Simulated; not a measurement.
Cell and atoms of molten Ta16O43Al2: The frame is taken from the liquid, at a set temperature of 2600 K (mean kinetic temperature of the stretch 2459 K), run with the CHGNet potential and a short-range wall. O atoms were pushed apart under 1.9 Å during the dynamics, to hinder bonds among them. The volume is set by the preparation, not predicted. It is a model cell: composition and starting density were chosen by hand, and all elements were melted together. The stretch lasted under a few ps.

```xyz
61
Lattice="9.4684 0.0000 0.0000 0.0000 9.4684 0.0000 0.0000 0.0000 9.4684" Properties=species:S:1:pos:R:3 pbc="T T T"
Ta     4.0208     2.7686     0.3647
Ta     3.6763     4.8490     6.7311
Ta     5.8073     5.0557     3.3763
Ta     1.8035     4.7924     3.4770
Ta     0.7739     7.9104     3.8790
Ta     7.7084     1.0444     9.3073
Ta     7.1777     0.0715     3.0245
Ta     0.1664     8.6320     7.1590
Ta     3.8766     8.0052     5.2190
Ta     6.4129     7.2819     7.5708
Ta     8.1718     1.8757     5.8418
Ta     9.1320     5.3752     6.1527
Ta     7.9496     4.7380     0.4846
Ta     4.7598     2.0547     5.0898
Ta     1.1892     1.3942     1.6405
Ta     4.4963     8.7522     1.0578
O      8.2860     7.9997     8.3084
O      8.2426     1.2751     1.7769
O      8.9942     3.4321     5.5865
O      4.1753     3.2305     7.9890
O      1.7885     8.7207     5.3061
O      8.4534     8.2265     3.1181
O      4.5115     3.8363     5.2295
O      2.3690     6.7070     3.1808
O      8.3591     1.0188     4.4306
O      5.5378     8.2822     6.0763
O      6.2772     2.0923     6.4036
O      5.1182     1.1093     0.2770
O      2.0958     3.1003     0.1074
O      5.3698     3.3147     1.3827
O      5.3179     5.5676     7.2296
O      0.0928     5.4464     1.0551
O      7.3200     5.8567     6.3629
O      0.7681     6.6867     6.9763
O      6.6257     0.1041     8.2178
O      0.8937     3.2212     2.9939
O      3.1322     0.8302     1.1842
O      3.1979     7.5868     0.8904
O      3.4745     4.2467     2.6821
O      6.5046     9.0712     1.3069
O      7.0925     5.4497     2.1587
O      5.8556     1.5719     3.6774
O      9.2360     4.5229     8.0130
O      2.3451     4.5106     5.3862
O      5.0249     7.7290     8.6769
O      8.7765     8.1287     5.5053
O      2.8104     5.5717     8.6847
O      7.1753     2.6293     0.0199
O      6.9760     5.7974     8.9001
O      9.2892     1.0170     6.9677
O      2.9829     6.4986     6.2062
O      6.8698     4.3225     4.4376
O      1.0918     0.1393     3.0220
O      4.2581     8.5285     3.0739
O      0.4610     0.2752     0.2809
O      3.9471     0.5152     5.3316
O      0.1664     5.9728     4.2654
O      4.9823     6.5760     4.1405
O      1.9519     8.3546     8.0875
Al     1.2517     4.7347     9.0584
Al     3.2823     7.2783     8.6526
```

The numbers are results of PBE, scalar-relativistic without spin-orbit coupling (plane waves to 420 eV, PAW), not measurements. Sampling: the zone centre alone; Fermi-Dirac width 0.1 eV; no spin polarisation.

Q: What static pressure (without the ions' kinetic part) does the frame have on this sampling and cutoff?

A: 2.25 GPa

Q: Give the DFT forces beside those of the CHGNet potential, and the mean absolute difference of the components.

A: 
| atom | Fx | Fy | Fz | Fx CHGNet | Fy CHGNet | Fz CHGNet |
|---|---|---|---|---|---|---|
| Ta1 | 1.54 | -3.57 | -0.96 | 1.00 | -3.11 | -1.37 |
| Ta2 | 2.31 | -2.28 | 2.79 | 1.77 | -2.46 | 2.72 |
| Ta3 | -6.28 | -0.22 | -1.96 | -7.37 | 0.20 | -2.80 |
| Ta4 | 2.70 | -0.70 | 1.43 | 3.32 | -0.43 | 1.58 |
| Ta5 | 0.78 | -1.10 | 2.24 | 1.23 | -1.57 | 2.29 |
| Ta6 | 1.21 | -8.26 | 1.23 | 2.49 | -7.04 | 1.52 |
| Ta7 | 0.56 | 2.28 | -2.17 | 0.64 | 2.24 | -1.50 |
| Ta8 | 4.32 | -5.36 | 1.10 | 3.90 | -4.24 | 0.78 |
| Ta9 | -0.22 | -1.65 | -4.11 | -0.47 | -1.19 | -4.44 |
| Ta10 | 3.71 | 0.21 | -2.05 | 3.70 | -0.30 | -2.05 |
| Ta11 | -5.21 | 5.30 | 4.85 | -5.58 | 5.08 | 5.47 |
| Ta12 | -1.68 | 1.76 | -0.09 | -1.59 | 0.92 | -0.39 |
| Ta13 | -2.65 | -0.44 | 0.63 | -2.27 | -1.11 | 0.65 |
| Ta14 | 6.74 | -0.04 | 0.67 | 6.21 | 0.47 | 0.66 |
| Ta15 | 0.58 | -1.60 | -1.12 | 0.27 | -1.38 | -1.01 |
| Ta16 | 1.31 | 5.87 | 5.03 | 1.36 | 5.62 | 4.71 |
| O17 | -0.06 | -0.72 | -0.83 | -0.73 | -0.95 | -0.61 |
| O18 | -0.09 | -0.83 | 2.80 | 0.26 | -0.66 | 2.54 |
| O19 | 1.69 | 2.26 | -0.01 | 1.89 | 2.76 | 0.01 |
| O20 | -0.55 | 0.82 | -0.60 | -0.41 | 0.66 | -0.11 |
| O21 | 0.50 | -1.34 | -0.52 | 0.42 | -1.32 | -0.46 |
| O22 | -0.63 | -0.67 | -0.77 | -0.81 | -0.75 | -0.96 |
| O23 | -0.26 | 2.23 | -0.01 | -0.30 | 2.69 | -0.03 |
| O24 | -2.97 | 1.18 | 1.12 | -3.26 | 0.88 | 1.47 |
| O25 | 0.28 | -3.80 | -7.01 | 0.31 | -3.84 | -7.60 |
| O26 | 0.16 | -1.20 | 0.92 | 0.42 | -1.20 | 1.03 |
| O27 | -0.18 | -0.63 | -1.87 | -0.09 | -0.62 | -1.86 |
| O28 | -1.03 | 0.35 | -0.90 | -1.58 | -0.72 | -0.84 |
| O29 | -3.34 | 0.70 | 1.34 | -3.31 | 0.56 | 1.52 |
| O30 | 1.03 | 2.97 | 1.52 | 1.00 | 3.55 | 2.37 |
| O31 | -1.95 | 1.45 | -0.09 | -1.60 | 1.72 | -0.36 |
| O32 | 1.68 | -1.04 | -1.44 | 1.61 | -0.76 | -1.70 |
| O33 | 3.26 | 1.30 | 0.03 | 3.05 | 1.42 | -0.21 |
| O34 | -1.88 | -2.77 | -0.87 | -1.69 | -1.95 | -0.43 |
| O35 | 0.11 | 0.01 | -1.91 | -0.28 | -0.46 | -1.93 |
| O36 | 0.03 | -1.43 | -2.04 | -0.13 | -1.69 | -2.05 |
| O37 | -3.47 | 1.61 | 1.25 | -2.93 | 1.63 | 0.80 |
| O38 | -2.16 | -1.97 | -0.44 | -2.43 | -2.34 | -0.75 |
| O39 | -1.14 | 0.76 | 1.15 | -0.48 | 0.74 | 0.66 |
| O40 | 1.17 | -1.29 | 0.82 | 1.16 | -1.54 | 0.79 |
| O41 | 2.17 | 0.31 | -3.48 | 1.95 | 0.36 | -3.68 |
| O42 | 0.05 | -0.68 | -0.32 | 0.78 | -1.08 | -0.87 |
| O43 | 0.67 | -0.76 | 1.97 | 0.72 | -0.53 | 1.84 |
| O44 | -3.70 | -1.20 | -2.71 | -3.94 | -1.32 | -3.05 |
| O45 | -2.73 | 0.23 | 2.12 | -2.76 | 0.33 | 2.15 |
| O46 | 0.89 | 0.56 | 0.40 | 0.72 | 0.27 | 0.37 |
| O47 | -0.77 | -1.33 | -1.01 | -0.62 | -1.11 | -0.96 |
| O48 | 0.48 | 8.49 | -1.18 | 0.24 | 8.82 | -1.19 |
| O49 | 0.51 | 0.28 | 0.97 | 0.61 | 0.57 | 1.30 |
| O50 | 1.10 | 0.73 | 3.05 | 1.68 | 0.33 | 2.99 |
| O51 | 2.52 | 4.78 | -0.36 | 2.51 | 4.80 | -0.50 |
| O52 | 2.31 | -2.03 | 2.33 | 3.18 | -2.97 | 3.52 |
| O53 | 0.76 | 1.19 | -1.50 | 0.83 | 1.52 | -1.71 |
| O54 | 1.40 | 1.51 | -1.10 | 1.25 | 1.59 | -0.68 |
| O55 | -0.59 | 2.98 | 0.30 | -0.58 | 2.78 | 0.60 |
| O56 | -2.90 | -2.25 | 1.23 | -3.15 | -2.80 | 1.34 |
| O57 | 0.26 | -0.98 | 0.29 | 0.16 | -0.69 | 0.30 |
| O58 | 0.33 | -0.59 | 1.09 | 0.34 | -0.46 | 1.19 |
| O59 | 0.23 | 1.11 | -0.49 | 0.04 | 0.74 | -0.60 |
| Al60 | 0.66 | -0.05 | 0.85 | 0.65 | -0.32 | 0.82 |
| Al61 | -3.59 | -0.46 | -1.61 | -3.32 | -0.35 | -1.28 |
(forces in eV/Å)
Mean absolute difference 0.288 eV/Å against an r.m.s. DFT component of 2.25 eV/Å.
